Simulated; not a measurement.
Consider a (001) superlattice of 6 layers of CdO and 6 of HfC (both in the rock salt type), in-plane lattice that of CdO; the cell holds Cd6O6Hf6C6.

Calculation: PBE (plane waves to 420 eV, PAW). Scalar-relativistic, without spin–orbit coupling. Its k-point mesh 11×11×2, Fermi–Dirac width 0.05 eV.

Problem. Predict its period.

Solution. The period is 28.09 Å and the in-plane lattice vector is 3.371 Å. The strain of bulk HfC held on this lattice, in plane and along the normal comes out as +2.50 %, then -1.01 %.
